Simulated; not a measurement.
## CuAu: pressure series

The parent structure is CuAu (space group P4/mmm, No. 123; a = 2.823 Å, c = 3.569 Å).

Cell and atoms are relaxed at each pressure.

Method: PBEsol/PAW, no spin-orbit coupling.

Candidates:
(a) pressure 4.5 GPa
(b) pressure 15 GPa
(c) pressure 9 GPa

Before the change:

The c/a ratio comes out as 1.264.

Problem. Order them by c/a ratio, highest first.

Solution. (a) pressure 4.5 GPa (1.256), (c) pressure 9 GPa (1.248), (b) pressure 15 GPa (1.236)

Load acts through the strain it causes; cell and atoms are relaxed under it. Whether these cells are dynamically stable was not tested. No other phases were tried under pressure. The final runs are not spin-polarised.
